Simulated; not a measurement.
Start of a relaxation of Ge/GaAs (001) superlattice on Ge, mixed-cation interfaces in a c2x2 pattern:

```yaml
crystal:
  lattice:
    - [8.15530, 0.00000, 0.00000]
    - [0.00000, 8.15530, 0.00000]
    - [0.00000, 0.00000, 34.45298]
  atoms:
    - { symbol: Ga, position: [0.00000, 0.00000, 0.00000] }
    - { symbol: Ge, position: [0.00000, 0.50000, 0.00000] }
    - { symbol: Ge, position: [0.50000, 0.00000, 0.00000] }
    - { symbol: Ga, position: [0.50000, 0.50000, 0.00000] }
    - { symbol: Ge, position: [0.25000, 0.00000, 0.04173] }
    - { symbol: Ge, position: [0.25000, 0.50000, 0.04173] }
    - { symbol: Ge, position: [0.75000, 0.00000, 0.04173] }
    - { symbol: Ge, position: [0.75000, 0.50000, 0.04173] }
    - { symbol: Ge, position: [0.25000, 0.25000, 0.08346] }
    - { symbol: Ge, position: [0.25000, 0.75000, 0.08346] }
    - { symbol: Ge, position: [0.75000, 0.25000, 0.08346] }
    - { symbol: Ge, position: [0.75000, 0.75000, 0.08346] }
    - { symbol: Ge, position: [0.00000, 0.25000, 0.12518] }
    - { symbol: Ge, position: [0.00000, 0.75000, 0.12518] }
    - { symbol: Ge, position: [0.50000, 0.25000, 0.12518] }
    - { symbol: Ge, position: [0.50000, 0.75000, 0.12518] }
    - { symbol: Ge, position: [0.00000, 0.00000, 0.16691] }
    - { symbol: Ge, position: [0.00000, 0.50000, 0.16691] }
    - { symbol: Ge, position: [0.50000, 0.00000, 0.16691] }
    - { symbol: Ge, position: [0.50000, 0.50000, 0.16691] }
    - { symbol: Ge, position: [0.25000, 0.00000, 0.20864] }
    - { symbol: Ge, position: [0.25000, 0.50000, 0.20864] }
    - { symbol: Ge, position: [0.75000, 0.00000, 0.20864] }
    - { symbol: Ge, position: [0.75000, 0.50000, 0.20864] }
    - { symbol: Ge, position: [0.25000, 0.25000, 0.25037] }
    - { symbol: Ge, position: [0.25000, 0.75000, 0.25037] }
    - { symbol: Ge, position: [0.75000, 0.25000, 0.25037] }
    - { symbol: Ge, position: [0.75000, 0.75000, 0.25037] }
    - { symbol: Ge, position: [0.00000, 0.25000, 0.29210] }
    - { symbol: Ge, position: [0.00000, 0.75000, 0.29210] }
    - { symbol: Ge, position: [0.50000, 0.25000, 0.29210] }
    - { symbol: Ge, position: [0.50000, 0.75000, 0.29210] }
    - { symbol: Ge, position: [0.00000, 0.00000, 0.33383] }
    - { symbol: Ge, position: [0.00000, 0.50000, 0.33383] }
    - { symbol: Ge, position: [0.50000, 0.00000, 0.33383] }
    - { symbol: Ge, position: [0.50000, 0.50000, 0.33383] }
    - { symbol: Ge, position: [0.25000, 0.00000, 0.37555] }
    - { symbol: Ge, position: [0.25000, 0.50000, 0.37555] }
    - { symbol: Ge, position: [0.75000, 0.00000, 0.37555] }
    - { symbol: Ge, position: [0.75000, 0.50000, 0.37555] }
    - { symbol: Ge, position: [0.25000, 0.25000, 0.41728] }
    - { symbol: Ge, position: [0.25000, 0.75000, 0.41728] }
    - { symbol: Ge, position: [0.75000, 0.25000, 0.41728] }
    - { symbol: Ge, position: [0.75000, 0.75000, 0.41728] }
    - { symbol: Ge, position: [0.00000, 0.25000, 0.45901] }
    - { symbol: Ge, position: [0.00000, 0.75000, 0.45901] }
    - { symbol: Ge, position: [0.50000, 0.25000, 0.45901] }
    - { symbol: Ge, position: [0.50000, 0.75000, 0.45901] }
    - { symbol: Ga, position: [0.00000, 0.00000, 0.50074] }
    - { symbol: Ge, position: [0.00000, 0.50000, 0.50074] }
    - { symbol: Ge, position: [0.50000, 0.00000, 0.50074] }
    - { symbol: Ga, position: [0.50000, 0.50000, 0.50074] }
    - { symbol: As, position: [0.25000, 0.00000, 0.54234] }
    - { symbol: As, position: [0.25000, 0.50000, 0.54234] }
    - { symbol: As, position: [0.75000, 0.00000, 0.54234] }
    - { symbol: As, position: [0.75000, 0.50000, 0.54234] }
    - { symbol: Ga, position: [0.25000, 0.25000, 0.58395] }
    - { symbol: Ga, position: [0.25000, 0.75000, 0.58395] }
    - { symbol: Ga, position: [0.75000, 0.25000, 0.58395] }
    - { symbol: Ga, position: [0.75000, 0.75000, 0.58395] }
    - { symbol: As, position: [0.00000, 0.25000, 0.62555] }
    - { symbol: As, position: [0.00000, 0.75000, 0.62555] }
    - { symbol: As, position: [0.50000, 0.25000, 0.62555] }
    - { symbol: As, position: [0.50000, 0.75000, 0.62555] }
    - { symbol: Ga, position: [0.00000, 0.00000, 0.66716] }
    - { symbol: Ga, position: [0.00000, 0.50000, 0.66716] }
    - { symbol: Ga, position: [0.50000, 0.00000, 0.66716] }
    - { symbol: Ga, position: [0.50000, 0.50000, 0.66716] }
    - { symbol: As, position: [0.25000, 0.00000, 0.70876] }
    - { symbol: As, position: [0.25000, 0.50000, 0.70876] }
    - { symbol: As, position: [0.75000, 0.00000, 0.70876] }
    - { symbol: As, position: [0.75000, 0.50000, 0.70876] }
    - { symbol: Ga, position: [0.25000, 0.25000, 0.75037] }
    - { symbol: Ga, position: [0.25000, 0.75000, 0.75037] }
    - { symbol: Ga, position: [0.75000, 0.25000, 0.75037] }
    - { symbol: Ga, position: [0.75000, 0.75000, 0.75037] }
    - { symbol: As, position: [0.00000, 0.25000, 0.79197] }
    - { symbol: As, position: [0.00000, 0.75000, 0.79197] }
    - { symbol: As, position: [0.50000, 0.25000, 0.79197] }
    - { symbol: As, position: [0.50000, 0.75000, 0.79197] }
    - { symbol: Ga, position: [0.00000, 0.00000, 0.83358] }
    - { symbol: Ga, position: [0.00000, 0.50000, 0.83358] }
    - { symbol: Ga, position: [0.50000, 0.00000, 0.83358] }
    - { symbol: Ga, position: [0.50000, 0.50000, 0.83358] }
    - { symbol: As, position: [0.25000, 0.00000, 0.87518] }
    - { symbol: As, position: [0.25000, 0.50000, 0.87518] }
    - { symbol: As, position: [0.75000, 0.00000, 0.87518] }
    - { symbol: As, position: [0.75000, 0.50000, 0.87518] }
    - { symbol: Ga, position: [0.25000, 0.25000, 0.91679] }
    - { symbol: Ga, position: [0.25000, 0.75000, 0.91679] }
    - { symbol: Ga, position: [0.75000, 0.25000, 0.91679] }
    - { symbol: Ga, position: [0.75000, 0.75000, 0.91679] }
    - { symbol: As, position: [0.00000, 0.25000, 0.95839] }
    - { symbol: As, position: [0.00000, 0.75000, 0.95839] }
    - { symbol: As, position: [0.50000, 0.25000, 0.95839] }
    - { symbol: As, position: [0.50000, 0.75000, 0.95839] }
```

Method: PBE (plane waves to 420 eV, PAW). No spin–orbit coupling. Its k-point mesh 4×4×1, Fermi–Dirac width 0.01 eV.

Held fixed: cell quantities a, b, angles; free forces relaxed under 0.025 eV/Å.

What does it relax into, and how much energy is released?

The energy falls by 0.137 eV, and the end has space group P-42m, which the start had and the run cannot lower.

```yaml
crystal:
  lattice:
    - [8.15530, 0.00000, 0.00000]
    - [0.00000, 8.15530, 0.00000]
    - [0.00000, 0.00000, 34.47523]
  atoms:
    - { symbol: Ga, position: [0.00000, 0.00000, 0.00089] }
    - { symbol: Ge, position: [0.00000, 0.50000, 0.00160] }
    - { symbol: Ge, position: [0.50000, 0.00000, 0.00160] }
    - { symbol: Ga, position: [0.50000, 0.50000, 0.00089] }
    - { symbol: Ge, position: [0.24663, 0.00000, 0.04170] }
    - { symbol: Ge, position: [0.25337, 0.50000, 0.04170] }
    - { symbol: Ge, position: [0.75337, 0.00000, 0.04170] }
    - { symbol: Ge, position: [0.74663, 0.50000, 0.04170] }
    - { symbol: Ge, position: [0.25000, 0.25000, 0.08334] }
    - { symbol: Ge, position: [0.25000, 0.75000, 0.08334] }
    - { symbol: Ge, position: [0.75000, 0.25000, 0.08334] }
    - { symbol: Ge, position: [0.75000, 0.75000, 0.08334] }
    - { symbol: Ge, position: [0.00000, 0.24850, 0.12520] }
    - { symbol: Ge, position: [0.00000, 0.75150, 0.12520] }
    - { symbol: Ge, position: [0.50000, 0.25150, 0.12520] }
    - { symbol: Ge, position: [0.50000, 0.74850, 0.12520] }
    - { symbol: Ge, position: [0.00000, 0.00000, 0.16712] }
    - { symbol: Ge, position: [0.00000, 0.50000, 0.16659] }
    - { symbol: Ge, position: [0.50000, 0.00000, 0.16659] }
    - { symbol: Ge, position: [0.50000, 0.50000, 0.16712] }
    - { symbol: Ge, position: [0.25033, 0.00000, 0.20864] }
    - { symbol: Ge, position: [0.24967, 0.50000, 0.20864] }
    - { symbol: Ge, position: [0.74967, 0.00000, 0.20864] }
    - { symbol: Ge, position: [0.75033, 0.50000, 0.20864] }
    - { symbol: Ge, position: [0.25000, 0.25000, 0.25037] }
    - { symbol: Ge, position: [0.25000, 0.75000, 0.25037] }
    - { symbol: Ge, position: [0.75000, 0.25000, 0.25037] }
    - { symbol: Ge, position: [0.75000, 0.75000, 0.25037] }
    - { symbol: Ge, position: [0.00000, 0.25033, 0.29209] }
    - { symbol: Ge, position: [0.00000, 0.74967, 0.29209] }
    - { symbol: Ge, position: [0.50000, 0.24967, 0.29209] }
    - { symbol: Ge, position: [0.50000, 0.75033, 0.29209] }
    - { symbol: Ge, position: [0.00000, 0.00000, 0.33362] }
    - { symbol: Ge, position: [0.00000, 0.50000, 0.33414] }
    - { symbol: Ge, position: [0.50000, 0.00000, 0.33414] }
    - { symbol: Ge, position: [0.50000, 0.50000, 0.33362] }
    - { symbol: Ge, position: [0.24850, 0.00000, 0.37553] }
    - { symbol: Ge, position: [0.25150, 0.50000, 0.37553] }
    - { symbol: Ge, position: [0.75150, 0.00000, 0.37553] }
    - { symbol: Ge, position: [0.74850, 0.50000, 0.37553] }
    - { symbol: Ge, position: [0.25000, 0.25000, 0.41740] }
    - { symbol: Ge, position: [0.25000, 0.75000, 0.41740] }
    - { symbol: Ge, position: [0.75000, 0.25000, 0.41740] }
    - { symbol: Ge, position: [0.75000, 0.75000, 0.41740] }
    - { symbol: Ge, position: [0.00000, 0.24663, 0.45904] }
    - { symbol: Ge, position: [0.00000, 0.75337, 0.45904] }
    - { symbol: Ge, position: [0.50000, 0.25337, 0.45904] }
    - { symbol: Ge, position: [0.50000, 0.74663, 0.45904] }
    - { symbol: Ga, position: [0.00000, 0.00000, 0.49985] }
    - { symbol: Ge, position: [0.00000, 0.50000, 0.49914] }
    - { symbol: Ge, position: [0.50000, 0.00000, 0.49914] }
    - { symbol: Ga, position: [0.50000, 0.50000, 0.49985] }
    - { symbol: As, position: [0.25093, 0.00000, 0.54244] }
    - { symbol: As, position: [0.24907, 0.50000, 0.54244] }
    - { symbol: As, position: [0.74907, 0.00000, 0.54244] }
    - { symbol: As, position: [0.75093, 0.50000, 0.54244] }
    - { symbol: Ga, position: [0.25000, 0.25000, 0.58416] }
    - { symbol: Ga, position: [0.25000, 0.75000, 0.58416] }
    - { symbol: Ga, position: [0.75000, 0.25000, 0.58416] }
    - { symbol: Ga, position: [0.75000, 0.75000, 0.58416] }
    - { symbol: As, position: [0.00000, 0.24837, 0.62565] }
    - { symbol: As, position: [0.00000, 0.75163, 0.62565] }
    - { symbol: As, position: [0.50000, 0.25163, 0.62565] }
    - { symbol: As, position: [0.50000, 0.74837, 0.62565] }
    - { symbol: Ga, position: [0.00000, 0.00000, 0.66755] }
    - { symbol: Ga, position: [0.00000, 0.50000, 0.66702] }
    - { symbol: Ga, position: [0.50000, 0.00000, 0.66702] }
    - { symbol: Ga, position: [0.50000, 0.50000, 0.66755] }
    - { symbol: As, position: [0.25040, 0.00000, 0.70882] }
    - { symbol: As, position: [0.24960, 0.50000, 0.70882] }
    - { symbol: As, position: [0.74960, 0.00000, 0.70882] }
    - { symbol: As, position: [0.75040, 0.50000, 0.70882] }
    - { symbol: Ga, position: [0.25000, 0.25000, 0.75037] }
    - { symbol: Ga, position: [0.25000, 0.75000, 0.75037] }
    - { symbol: Ga, position: [0.75000, 0.25000, 0.75037] }
    - { symbol: Ga, position: [0.75000, 0.75000, 0.75037] }
    - { symbol: As, position: [0.00000, 0.25040, 0.79192] }
    - { symbol: As, position: [0.00000, 0.74960, 0.79192] }
    - { symbol: As, position: [0.50000, 0.24960, 0.79192] }
    - { symbol: As, position: [0.50000, 0.75040, 0.79192] }
    - { symbol: Ga, position: [0.00000, 0.00000, 0.83319] }
    - { symbol: Ga, position: [0.00000, 0.50000, 0.83372] }
    - { symbol: Ga, position: [0.50000, 0.00000, 0.83372] }
    - { symbol: Ga, position: [0.50000, 0.50000, 0.83319] }
    - { symbol: As, position: [0.24837, 0.00000, 0.87509] }
    - { symbol: As, position: [0.25163, 0.50000, 0.87509] }
    - { symbol: As, position: [0.75163, 0.00000, 0.87509] }
    - { symbol: As, position: [0.74837, 0.50000, 0.87509] }
    - { symbol: Ga, position: [0.25000, 0.25000, 0.91658] }
    - { symbol: Ga, position: [0.25000, 0.75000, 0.91658] }
    - { symbol: Ga, position: [0.75000, 0.25000, 0.91658] }
    - { symbol: Ga, position: [0.75000, 0.75000, 0.91658] }
    - { symbol: As, position: [0.00000, 0.25093, 0.95829] }
    - { symbol: As, position: [0.00000, 0.74907, 0.95829] }
    - { symbol: As, position: [0.50000, 0.24907, 0.95829] }
    - { symbol: As, position: [0.50000, 0.75093, 0.95829] }
```
